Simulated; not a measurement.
## Effective masses and thermopower of WS2 under load (space group R3m)

Consider the following.

```
CELL_PARAMETERS angstrom
      1.54411     0.89149     5.63270
     -1.54411     0.89149     5.63270
      0.00000    -1.78299     5.63270
ATOMIC_POSITIONS crystal
  W  0.00060 0.00060 0.00060
  S  0.42699 0.42699 0.42699
  S  0.24112 0.24112 0.24112
```

Method: PBEsol+D3BJ with spin-orbit coupling, rigid bands (plane waves, PAW). Condition of this run: hydrostatic pressure 5 GPa (the target of the relaxation). How the cell was made: cell and atoms relaxed with PBEsol+d3bj, then loaded as said.

| Property | Result |
|---|---|
| band gap | 0.31 eV |
| electron conductivity mass (300 K, dilute) | 0.48 (x), 0.48 (y), 0.35 (z) mₑ |
| hole conductivity mass (300 K, dilute) | 0.34 (x), 0.34 (y), 1.10 (z) mₑ |
| effective density of states N_c (300 K) | 2.1e19 cm⁻³ |
| effective density of states N_v (300 K) | 8.8e18 cm⁻³ |
| density-of-states mass, electrons | 0.89 mₑ |
| density-of-states mass, holes | 0.50 mₑ |
| Seebeck coefficient, n-type 1e19 cm⁻³, 300 K | -283 μV/K |
| Seebeck coefficient, p-type 1e19 cm⁻³, 300 K | 212 μV/K |
| best p-type power factor at 300 K for τ = 10 fs (best axis; densities from 1e16 to 1e21 cm⁻³ tried, whether or not they can be reached) | 4.2 μW/(cm·K²) at 3e19 cm⁻³ |

Rigid bands; masses and Seebeck coefficients take one relaxation time τ for all states and one kind of carrier; polarons and phonon drag are left out. Geometry: cell and atoms relaxed with PBEsol+D3(BJ).

WS2 under load (space group R3m) is not the form stable at room temperature and pressure; it is a metastable, high-pressure, high- or low-temperature or hypothetical form. PBEsol with a dispersion correction tends to overbind, so the cell can be several per cent short, in bad cases over ten, which usually narrows a gap: WS2 under load (space group R3m).
